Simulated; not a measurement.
Start of a relaxation of (BaO)6/(MgSe)6 rock salt (001) superlattice on BaO:

```xyz
24
Lattice="3.9412 0.0000 0.0000 0.0000 3.9412 0.0000 0.0000 0.0000 32.9356" Properties=species:S:1:pos:R:3 pbc="T T T"
Ba     0.0000     0.0000     0.0000
O      1.9706     1.9706     0.0000
Ba     1.9706     1.9706     2.7869
O      0.0000     0.0000     2.7869
Ba     0.0000     0.0000     5.5737
O      1.9706     1.9706     5.5737
Ba     1.9706     1.9706     8.3606
O      0.0000     0.0000     8.3606
Ba     0.0000     0.0000    11.1474
O      1.9706     1.9706    11.1474
Ba     1.9706     1.9706    13.9343
O      0.0000     0.0000    13.9343
Mg     0.0000     0.0000    16.6789
Se     1.9706     1.9706    16.6789
Mg     1.9706     1.9706    19.3813
Se     0.0000     0.0000    19.3813
Mg     0.0000     0.0000    22.0837
Se     1.9706     1.9706    22.0837
Mg     1.9706     1.9706    24.7861
Se     0.0000     0.0000    24.7861
Mg     0.0000     0.0000    27.4886
Se     1.9706     1.9706    27.4886
Mg     1.9706     1.9706    30.1910
Se     0.0000     0.0000    30.1910
```

All values below come from PBE (plane waves to 420 eV, PAW). Scalar-relativistic, without spin–orbit coupling. Its k-point mesh 6×6×1, Fermi–Dirac width 0.01 eV.

Held fixed: cell quantities a, b, angles; free forces relaxed under 0.02 eV/Å.

Question: What does it relax into, and how much energy is released?

Answer: The energy falls by 0.903 eV, and the end has space group P4/nmm, which the start had and the run cannot lower.

```xyz
24
Lattice="3.9412 0.0000 0.0000 0.0000 3.9412 0.0000 0.0000 0.0000 33.2878" Properties=species:S:1:pos:R:3 pbc="T T T"
Ba     0.0000     0.0000     0.0802
O      1.9706     1.9706    -0.1501
Ba     1.9706     1.9706     2.8698
O      0.0000     0.0000     2.9571
Ba     0.0000     0.0000     5.6415
O      1.9706     1.9706     5.5769
Ba     1.9706     1.9706     8.4418
O      0.0000     0.0000     8.5064
Ba     0.0000     0.0000    11.2135
O      1.9706     1.9706    11.1262
Ba     1.9706     1.9706    14.0031
O      0.0000     0.0000    14.2333
Mg     0.0000     0.0000    16.5147
Se     1.9706     1.9706    16.9701
Mg     1.9706     1.9706    19.6711
Se     0.0000     0.0000    19.5222
Mg     0.0000     0.0000    22.2625
Se     1.9706     1.9706    22.3481
Mg     1.9706     1.9706    25.1085
Se     0.0000     0.0000    25.0229
Mg     0.0000     0.0000    27.6999
Se     1.9706     1.9706    27.8488
Mg     1.9706     1.9706    30.8563
Se     0.0000     0.0000    30.4010
```
